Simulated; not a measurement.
MnP (Pnma, No. 62) was calculated with PBEsol (plane waves, PAW).

Numerical settings: plane-wave cutoff 500 eV, 12×8×8 k mesh (along the axes of the cell as run), Fermi–Dirac smearing 0.05 eV, spin-polarised with parallel moments, scalar-relativistic PAW data made under PBE.

Cell (relaxed at this level):

```xyz
8
Lattice="3.0702 0.0000 0.0000 0.0000 5.1435 0.0000 0.0000 0.0000 5.7961" Properties=species:S:1:pos:R:3 pbc="T T T"
Mn     0.7675     2.5986     4.0321
Mn     0.7675     0.0269     4.6621
Mn     2.3026     2.5449     1.7640
Mn     2.3026     5.1166     1.1340
P      0.7675     3.5265     0.3898
P      0.7675     0.9548     2.5082
P      2.3026     1.6170     5.4063
P      2.3026     4.1888     3.2879
```

Problem. Estimate the magnetic moment (largest site, within a sphere) that the calculation returns.

Solution. 
* **magnetic moment (largest site, within a sphere)**: 1.23 μB

The run finds no gap.

Note: the magnetic order was assumed, not searched for or taken from measurement; the moments ended far under their starting size, a low-moment state that need not be the lowest; the volume lies 7 % below that of the published cell.

Moments are spin moments.

Computed values are for the static lattice.

Computing time: roughly 30 core-minutes.
